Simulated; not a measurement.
**SnTe: response to strain**

The parent structure is SnTe in the rock salt structure (space group Fm-3m, No. 225).

```xyz
2
Lattice="0.0000 3.1848 3.1848 3.1848 0.0000 3.1848 3.1848 3.1848 0.0000" Properties=species:S:1:pos:R:3 pbc="T T T"
Sn     0.0000     0.0000     0.0000
Te     3.1848     3.1848     3.1848
```

Cartesian axes are those of the cell as printed.

Strains are applied to the cell and any free atomic positions relax.

All numbers come from r2SCAN (plane waves to 500 eV, PAW, without spin-orbit coupling).

Notes on the quantities. energy relative to the base: free energy F; pressure: mean of the normal stresses, compression positive.

```csv
case,energy relative to the base,band gap,pressure
base,0 meV/atom,0.13 eV,0.0 GPa
uniaxial strain ε_zz = −3.00 %,___,zero,___
uniaxial strain ε_zz = −2.50 %,___,zero,1.3 GPa
uniaxial strain ε_zz = −2.00 %,+5.5 meV/atom,zero,1.0 GPa
uniaxial strain ε_zz = −1.50 %,+3.0 meV/atom,0.06 eV,0.72 GPa
uniaxial strain ε_zz = −1.00 %,+1.3 meV/atom,0.09 eV,0.47 GPa
uniaxial strain ε_zz = −0.50 %,+0.3 meV/atom,0.11 eV,0.23 GPa
```

**Question.** Some entries are withheld; estimate them.

**Answer.** 
- uniaxial strain ε_zz = −3.00 %, energy relative to the base: +13 meV/atom
- uniaxial strain ε_zz = −3.00 %, pressure: 1.6 GPa
- uniaxial strain ε_zz = −2.50 %, energy relative to the base: +8.8 meV/atom

Spin-orbit coupling, missing from the scalar runs, can matter with Te. Whether these cells are dynamically stable was not tested. The final runs are not spin-polarised. Gaps under 0.05 eV, about the width of the smearing, are given as zero. A zero or small gap of SnTe can be the functional's error rather than a property of the material.

The program is a first-principles code.
